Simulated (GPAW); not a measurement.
Worked example: self-consistent single point of Na2Se (Fm-3m, 3 atoms in the cell) in GPAW.

Computed with PBEsol, GPAW PAW datasets PBEsol (made by gpaw-setup) (plane waves; GPAW 25.7.0).

The change in words: lattice scaled by 0.98. Reference geometry:
```
Na2Se
1.0
    0.00000     3.37977     3.37977
    3.37977     0.00000     3.37977
    3.37977     3.37977     0.00000
Na Se
2 1
Direct
  0.25000   0.25000   0.25000
  0.75000   0.75000   0.75000
  0.00000   0.00000   0.00000
```

Reference input (self-consistent single point, DFT PBEsol, plane waves, GPAW PAW datasets PBEsol (made by gpaw-setup)): mode = pw; ecut = 850 eV; xc = PBEsol; kpts = 7 7 7; mesh shift (steps) = 0 0 0; occupations.name = fermi-dirac; occupations.width = 0.05 eV; nbands = -8; convergence.density = 1e-05 e/electron; convergence.bands = -6; symmetry.symmorphic = false; symmetry.tolerance = 0.0005. This run's input differs from it in these lines:

```diff
@@ -5,7 +5,7 @@
 atoms = Atoms(['Na', 'Na', 'Se'],
-              cell=[[0.000000, 3.379775, 3.379775],
-                    [3.379775, 0.000000, 3.379775],
-                    [3.379775, 3.379775, 0.000000]],
-              positions=[[1.689887, 1.689887, 1.689887],
-                         [5.069662, 5.069662, 5.069662],
+              cell=[[0.000000, 3.312180, 3.312180],
+                    [3.312180, 0.000000, 3.312180],
+                    [3.312180, 3.312180, 0.000000]],
+              positions=[[1.656090, 1.656090, 1.656090],
+                         [4.968270, 4.968270, 4.968270],
                          [0.000000, 0.000000, 0.000000]],
```

Output, abridged:

```
     iter     time        total  log10-change:
                         energy   eigst   dens
iter:   1 --:--:--   -10.000439   +0.06
iter:   2 --:--:--    -9.955303   -1.47  -1.21
iter:   3 --:--:--    -9.771319   -2.14  -1.25
iter:   4 --:--:--    -9.766951   -2.87  -1.52
iter:   5 --:--:--    -9.762657c  -3.14  -1.71
iter:   6 --:--:--    -9.762675c  -4.48  -2.89
iter:   7 --:--:--    -9.762896c  -4.61  -2.99
iter:   8 --:--:--    -9.762691c  -4.86  -2.88
iter:   9 --:--:--    -9.762693c  -6.59  -3.64
iter:  10 --:--:--    -9.762696c  -6.31  -3.71
iter:  11 --:--:--    -9.762686c  -6.54  -3.51
iter:  12 --:--:--    -9.762684c  -6.94  -3.90
iter:  13 --:--:--    -9.762684c  -8.15c -4.65
iter:  14 --:--:--    -9.762684c  -8.35c -4.63
iter:  15 --:--:--    -9.762684c  -8.77c -4.57
iter:  16 --:--:--    -9.762684c  -9.02c -4.61
iter:  17 --:--:--    -9.762684c  -9.16c -4.54
iter:  18 --:--:--    -9.762684c  -8.97c -4.61
iter:  19 --:--:--    -9.762684c -10.48c -4.74
iter:  20 --:--:--    -9.762684c  -9.14c -4.74
iter:  21 --:--:--    -9.762684c  -8.69c -4.70
iter:  22 --:--:--    -9.762684c  -9.56c -4.97
iter:  23 --:--:--    -9.762684c -10.84c -5.22c
Converged after 23 iterations.

Dipole moment: (0.000000, 0.000000, 0.000000) |e|*Ang

Energy contributions relative to reference atoms: (reference = -74874.296647)

Kinetic:        +17.118927
Potential:      -15.490099
External:        +0.000000
XC:             -11.312401
Entropy (-ST):   -0.000000
Local:           -0.079111
SIC:             +0.000000
--------------------------
Free energy:     -9.762684
Extrapolated:    -9.762684

Showing only first 2 kpts
 Kpt  Band  Eigenvalues  Occupancy
  0     8      0.77710    2.00000
  0     9      0.77710    2.00000
  0    10      2.96855    0.00000
  0    11      8.02202    0.00000

  1     8      0.65729    2.00000
  1     9      0.65729    2.00000
  1    10      3.86352    0.00000
  1    11      7.57779    0.00000

Fermi level: 1.83776

Gap: 2.191 eV
Transition (v -> c):
   [... lines left out ...]
No difference between direct/indirect transitions
Energy (eV): -9.762684

Forces in eV/Ang:
  0 Na   -0.00000   -0.00000   -0.00000
  1 Na    0.00000    0.00000    0.00000
  2 Se   -0.00000    0.00000    0.00000

Stress tensor:
    -0.012598    -0.000000    -0.000000
    -0.000000    -0.012598     0.000000
    -0.000000     0.000000    -0.012598
Stress (GPa, Voigt): [-2.0185 -2.0185 -2.0185  0.     -0.     -0.    ]
```

The run converged in 23 iterations. GPAW prints stress with tension positive. Against the reference run the free energy goes up by 10.1 meV/atom, the pressure goes from 0.20 to 2.02 GPa and the gap on the mesh goes from 2.022 to 2.191 eV.

The starting cell comes from a database of computed structures (which also holds hypothetical and non-ambient phases and stackings), without a prior relaxation at this level. For this run, on top of that: lattice scaled by 0.98.

Cost on one core of a shared machine: roughly 30 s.
